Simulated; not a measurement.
**NiSb in the NiAs type structure (space group P6_3/mmc, No. 194; non-magnetic)**

```cif
data_Ni2Sb2
_chemical_formula_sum 'Ni2 Sb2'
_space_group_name_H-M_alt 'P 1'
_space_group_IT_number 1
_cell_length_a 3.91707
_cell_length_b 3.91707
_cell_length_c 5.06886
_cell_angle_alpha 90.000
_cell_angle_beta 90.000
_cell_angle_gamma 120.000
loop_
_space_group_symop_operation_xyz
  'x, y, z'
loop_
_atom_site_label
_atom_site_type_symbol
_atom_site_fract_x
_atom_site_fract_y
_atom_site_fract_z
_atom_site_occupancy
Ni1 Ni 0.00000 0.00000 0.00000 1
Ni2 Ni 0.00000 0.00000 0.50000 1
Sb1 Sb 0.33333 0.66667 0.25000 1
Sb2 Sb 0.66667 0.33333 0.75000 1
```

Computed with plane-wave PAW DFT at the PBEsol level (unnamed code 420 eV), no spin-orbit coupling. Settings: 14×14×9 k-points, 0.05 eV Fermi–Dirac smearing.

Volume per atom: 16.84 Å³
Density: 8.90 g/cm³
Band gap: zero
Total energy: -6106.838 eV/atom (σ→0; compares only within this code and set-up)

No phonon test of stability was made. Seeded moments were not kept for the base. The final runs are not spin-polarised.
